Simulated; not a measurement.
Several settings converged on the (001) slab of Sc (cut from a parent of space group no. 194; 4 atoms in the cell)

```yaml
crystal:
  lattice:
    - [3.31993, 0.00000, 0.00000]
    - [-1.65996, 2.87514, 0.00000]
    - [0.00000, 0.00000, 21.92872]
  atoms:
    - { symbol: Sc, position: [0.66667, 0.33333, 0.43974] }
    - { symbol: Sc, position: [0.33333, 0.66667, 0.31922] }
    - { symbol: Sc, position: [0.66667, 0.33333, 0.68078] }
    - { symbol: Sc, position: [0.33333, 0.66667, 0.56026] }
```

Base method: PBE (plane waves, PAW).

Base settings: basis.ecutwfc = 420 eV; kpoints.mp_grid.grid = 10 10 1; hamiltonian.xc = pbe; hamiltonian.pseudopotentials = {kind: paw} (the program's default PAW files); scf.occupations.method = fermi_dirac; scf.occupations.width = 0.1 eV.

The count of work is k-points × plane waves × bands × iterations; it is no time. 

**The vacuum**

The mesh stays at the base's, so the ladder's end is converged at best in this setting alone.

Only quantities that move along the ladder and can be compared are tabulated.

```csv
vacuum between outermost atoms (Å),free energy less the last step's (meV/atom),largest difference of a force vector from the last step's (eV/Å),count of work / last
3.0,-338.48,0.632,0.22
4.0,-185.67,0.583,0.32
5.0,-72.56,0.294,0.34
6.0,-21.33,0.122,0.37
7.0,-4.44,0.042,0.39
8.0,-0.71,0.013,0.42
10.0,0.01,0.002,0.47
12.0,0.00,0.000,0.53
14.0,0.00,0.000,0.58
17.0,0.00,0.000,0.66
20.0,0.00,0.000,0.74
25.0,0.00,0.000,0.87
30.0,0.00,0.000,1.0
```

Smallest vacuum between outermost atoms (Å) that holds the free energy within 2 meV/atom of the last step, with all finer ones: 8.0, at 0.42 of the last step's count of work; the step before is off by 4.4 meV/atom.

Smallest vacuum between outermost atoms (Å) that holds the forces within 0.02 eV/Å of the last step, with all finer ones: 8.0, at 0.42 of the last step's count of work; the step before is off by 0.042 eV/Å.

**The plane-wave cutoff**

The mesh stays at the base's, so the ladder's end is converged at best in this setting alone.

Only quantities that move along the ladder and can be compared are tabulated.

```tsv
basis.ecutwfc	free energy less the last step's (meV/atom)	largest difference of a force vector from the last step's (eV/Å)	count of work / last
210 eV	1629.89	0.030	0.14
250 eV	312.94	0.011	0.17
295 eV	32.93	0.002	0.21
355 eV	1.69	0.000	0.27
420 eV	0.96	0.000	0.36
505 eV	0.24	0.000	0.46
630 eV	0.08	0.000	0.65
840 eV	0.00	0.000	1.0
```

Coarsest basis.ecutwfc that holds the free energy within 2 meV/atom of the last step, with all finer ones: 355 eV, at 0.27 of the last step's count of work; the step before is off by 33 meV/atom.

Coarsest basis.ecutwfc that holds the forces within 0.01 eV/Å of the last step, with all finer ones: 295 eV, at 0.21 of the last step's count of work; the step before is off by 0.011 eV/Å.

**The depth of the relaxed slab**

On a (001) slab of Sc (cut from a parent of space group no. 194; 2 atoms in the cell), and deeper slabs.

In this ladder: relax = atoms; relax.f_tol = 0.02 eV/Å.

Surface energy = (E_slab − N e_bulk)/2A, with e_bulk from the bulk crystal on its finest mesh (364 k-points); errors per atom of slab and bulk, whose meshes differ, grow with N.

The mesh stays at the base's, so the ladder's end is converged at best in this setting alone.

Only quantities that move along the ladder and can be compared are tabulated.

```csv
atoms,surface energy (J/m²),relaxation steps
2,1.156,4
6,1.219,3
8,1.214,3
10,1.210,3
```

Smallest size that holds the surface energy within 0.02 J/m² of the last step, with all finer ones: 6; the step before is off by 0.053 J/m².

On the base run: the starting cell has typed, rounded lattice constants, without a prior relaxation at this level. The slab is cut from that crystal, and its faces are unrelaxed. Its lattice was rescaled by up to half a per cent.

Keys are those of the program.
